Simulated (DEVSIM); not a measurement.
System: CdTe p-n junction from an implanted or diffused profile, at 300 K.

```csv
layer (left to right),material,thickness (μm),Nd (cm⁻³),τn (s),τp (s)
1,CdTe,8.60,1.3e15,1.1e-9,1.1e-9
```

Added acceptor profile: 2e17 cm⁻³ × exp(−(x − 0 μm)²/(2·(0.024 μm)²)). Left contact: ohmic. Right contact: ohmic. Voltage is applied to the left contact. Recombination: SRH at mid-gap. Mobility is constant in doping. Where it depends on doping, it is μmin + (μ − μmin)/(1 + (N/Nref)^α).

The device is made up for the run: typed textbook-type constants, with dimensions and the other settings drawn at random. Values at 300 K; Nc and Nv go as T^1.5, mobilities as T to minus their exponent, the gap by Varshni's rule with the affinity fixed. The table also holds parameters that only a changed run uses.

```csv
parameter,CdTe
gap (eV),1.5
affinity (eV),4.28
permittivity,10.2
Nc (cm⁻³),8e17
Nv (cm⁻³),1.8e19
μn (cm²/Vs),1000
μp (cm²/Vs),80
"μn,min",100
"μp,min",10
"Nref,n",1e17
"Nref,p",1e17
αn,0.6
αp,0.6
T exponent of μn,1.7
T exponent of μp,1.5
Cn (cm⁶/s),1e-30
Cp (cm⁶/s),1e-30
Varshni α (eV/K),0.00031
Varshni β (K),108
```

DEVSIM, 1D drift-diffusion, Boltzmann statistics, complete ionisation; no tunnelling, impact ionisation, image-force lowering or self-heating.

Base results: dark forward voltage at 1 A/cm² (V) 1.004; potential step across the device at zero bias (V) 1.217.

**Question.** What follows from this one change: peak of the profile 2e+17 → 4e+16 cm^-3?

**Answer.** dark forward voltage at 1 A/cm² 1.004 → 0.977 V; potential step across the device at zero bias 1.217 → 1.175 V.

**Question.** What follows from this one change: temperature 300 → 250 K?

**Answer.** dark forward voltage at 1 A/cm² 1.004 → 1.111 V; potential step across the device at zero bias 1.217 → 1.291 V.

**Question.** What follows from this one change: doping Nd of layer 1 1.3e+15 → 1.3e+14 cm^-3?

**Answer.** dark forward voltage at 1 A/cm² 1.004 → 1.010 V; potential step across the device at zero bias 1.217 → 1.158 V.

**Question.** What follows from this one change: straggle of the profile 0.024 → 0.012 μm?

**Answer.** dark forward voltage at 1 A/cm² 1.004 → 0.996 V; potential step across the device at zero bias little changed (1.217 V).

**Question.** What follows from this one change: minority lifetime in layer 1 1.1e-09 → 3.3e-09 s?

**Answer.** dark forward voltage at 1 A/cm² 1.004 → 1.013 V; potential step across the device at zero bias little changed (1.217 V).

**Question.** What follows from this one change: doping-dependent mobility in place of the constant one?

**Answer.** dark forward voltage at 1 A/cm² 1.004 → 1.012 V; potential step across the device at zero bias little changed (1.217 V).
